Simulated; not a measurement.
System: Br vacancy in LaBr3 (P6_3/m) (charge state +1). Method: PBE, PAW (plane waves to 420 eV).

Cell of 64 host sites held at the relaxed PBE lattice; the Γ point alone; Fermi-Dirac width 0.01 eV, spin-restricted; finite-size errors left in. Static, classical nuclei. Spin-orbit coupling is left out. The charge state is imposed; whether it is stable for some Fermi level was not computed. Forms of the defect that were not tried may lie lower.

Barriers: single points on a 2×2×2 k-point mesh shifted by half a step along c at the bands' geometries.

The step: a nearby Br atom hops onto the vacant site; the atom moves 2.86 Å along (0.17, 0.32, 0.40) of the unit cell; the moving atom starts with neighbours Br at 3.51, 2 Br at 3.53; La at 3.09, La at 3.18, La at 3.21 Å and ends with Br at 3.51, 2 Br at 3.53; La at 3.09, La at 3.18, La at 3.21 Å.

### Question
What migration barrier of this step does PBE, PAW give?

### Answer
0.33 eV, the same both ways. At the saddle the moving atom has neighbours 2 Br at 3.36, 2 Br at 3.56; 2 La at 2.94 Å. The saddle point's order was not checked, and it lies on a symmetry element of the cell, where a band can be held.
